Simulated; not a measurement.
## MgO, element substitutions

The reference is MgO in the wurtzite structure (space group P6_3mc, No. 186; a cell from a computed database, its experimental status unchecked).

MgO is taken in the hexagonal space group P6₃mc (No. 186), the wurtzite structure, Pearson symbol hP4. Cell: a = b = 3.303 Å, c = 5.021 Å, α = β = 90.00°, γ = 120.00°. Mg on 2b is surrounded by 4 O at 1.976–1.994 Å (tetrahedral). O on 2b is surrounded by 4 Mg at 1.976–1.994 Å (tetrahedral). (Neighbours: up to the widest gap in distance over summed covalent radii, below 1.35, at either atom; cation-cation and far metal-metal contacts left out.)

Each row replaces one element on all its sites; cell and atoms are relaxed.

The values are results of PBEsol, PAW, 420 eV (no SOC), not measurements.

```csv
case,band gap,volume per atom,space group
base,3.36 eV,11.86 Å³,P6_3mc (No. 186)
Mg → Ca,3.14 eV,16.07 Å³,P6_3/mmc (No. 194)
Mg → Al,zero,11.30 Å³,P6_3mc (No. 186)
O → Se,2.52 eV,26.16 Å³,P6_3mc (No. 186)
```

Whether these cells are dynamically stable was not tested. As relaxed here, AlO is a hypothetical phase, not in the database extracts checked. For CaO and MgSe in this form, whether it has been made was not checked. All final runs are without spin polarisation. CaO left the wurtzite structure on relaxing: it flattened into the layered P6_3/mmc form, where each atom has five neighbours. AlO kept its space group and four neighbours, but its cell stretched markedly along c. This is not the structure that CaO has at room temperature and ambient pressure. This is not the structure that MgO has at room temperature and ambient pressure. This is not the structure that MgSe has at room temperature and ambient pressure.
